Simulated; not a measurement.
Take Mo in the bcc (W type) structure (space group Im-3m, No. 229; a = 3.161 Å; relaxed with 0.1 eV smearing) as the base. Axes: x, y, z lie along the cube axes.

Level of theory: PBE, PAW, cutoff 420 eV, no spin-orbit coupling.

The change: compressive biaxial strain of 2.00 % in the plane normal to [001], as in epitaxy on a mismatched substrate; the out-of-plane cell vector and the atoms relax.

Task: Estimate the effect on the in-plane stress.

Result: The mean in-plane stress (compression positive) amounts to +10.7 GPa.

Task: How does this affect the ratio −ε⊥/ε∥?

Result: The ratio −ε⊥/ε∥ amounts to 0.75.

Task: Predict the new energy relative to the base.

Result: The energy goes up by 21 meV/atom.

Stability against distortions was not tested. All final runs are without spin polarisation.
